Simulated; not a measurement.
Data:

```
Rb2KAsF6
1.0
    6.47563     0.00000     0.00000
    3.23782     5.60806     0.00000
    3.23782    -1.86935     5.18713
K Rb As F
1 2 1 6
Cartesian
  3.23782   1.86935   2.59357
  6.47563   3.73871   1.32340
  6.47563   0.00000   3.86373
  0.00000   0.00000   0.00000
  5.02644   0.83669   1.18410
  7.92483   2.90202   4.00303
  3.23782   3.93468   1.18410
  3.23782  -0.19597   4.00303
  1.44919   0.83669   1.18410
  5.02644   2.90202   4.00303
```

No spin polarisation.

The values are results of an electronic-structure code, r2SCAN, PAW, cutoff 500 eV, without spin-orbit coupling, not measurements. Settings: 6×6×6 k-points, 0.05 eV Fermi–Dirac smearing.

Problem. Predict the band gap, pressure and hole mass.

Solution. Band gap: 4.96 eV
Pressure (mean of the normal stresses, compression positive): -0.19 GPa
Hole mass: 1.3 mₑ along k, 2.7 mₑ across (at L)

The cells carry an imposed strain or load. Effective masses come from finite differences of ±0.01 Å⁻¹. Along k means along the line from Γ to the band edge. No phonon test of stability was made. The cell was made from Rb2KAsF6 (space group Fm-3m, No. 225; a cell from a computed database, its experimental status unchecked) by this change: biaxial strain +0.82 %, plane normal [111], relaxed out of plane.
